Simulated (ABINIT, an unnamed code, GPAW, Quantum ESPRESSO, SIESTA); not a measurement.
# Code comparison for AlB2 (P6/mmm, 3 atoms in the cell)

Self-consistent single point, at a second geometry (lattice scaled by 0.98). First geometry:

```
AlB2
1.0
    1.51599    -2.62577     0.00000
    1.51599     2.62577     0.00000
    0.00000     0.00000     3.28380
Al B
1 2
Cartesian
  0.00000   0.00000   0.00000
  1.51599   0.87526   1.64190
  1.51599  -0.87526   1.64190
```

Shared settings, as the unnamed code writes them: kpoints.mp_grid.grid = 16 16 13; scf.occupations.method = gaussian; scf.occupations.width = 0.136 eV. Potentials and cutoffs stand in the table.

| code | model | ΔF from the first geometry (meV/atom) | pressure (GPa) | cutoff |
|---|---|---|---|---|
| unnamed code | PBE, default PAW files | 8.3 | 8.75 | 420 eV |
| ABINIT | PBE, PAW (JTH v2.0 PBE PAW) | 8.3 | 8.84 | 21 Ha |
| SIESTA | GGA PBE, numerical atomic orbitals DZP, PseudoDojo PBE standard norm-conserving potentials (rewritten from UPF to PSML) | 13.2 | 10.47 | grid 300 Ry |
| GPAW | PBE, GPAW PAW datasets PBE (gpaw-data 1.0.1) | 9.9 | – | 950 eV |
| Quantum ESPRESSO | PBE, PseudoDojo standard norm-conserving (PBE) pseudopotentials | 7.1 | 8.59 | 80 Ry |

A dash marks a value that a program does not give, or that is left out as unsure.

The spread over the programs that give each value: ΔF from the first geometry within 6.1 meV/atom; pressure within 1.88 GPa.

SIESTA uses small atom-centred bases, whose incompleteness enters pressures, forces and empty levels differently from a plane-wave cutoff. The unnamed code's pressure is given at a fixed set of plane waves, as the other plane-wave codes print theirs; with its correction for the finite basis it is 9.01 GPa (the shift of 0.26 GPa shows how far the cutoff is from converged). The pressure of GPAW is left out: its cutoff lies under the one at which its stress was checked. In the pressure, SIESTA (by 1.72) lies more than 1 GPa from the median of the plane-wave programs.

The starting cell has typed, rounded lattice constants, without a prior relaxation at this level. Its lattice was rescaled by a random factor within 2.5 % of one. For this run, on top of that: lattice scaled by 0.98.

Left out of this page: Elk and FLEUR (not drawn, or without a comparable value).

Keys are those of the unnamed code.
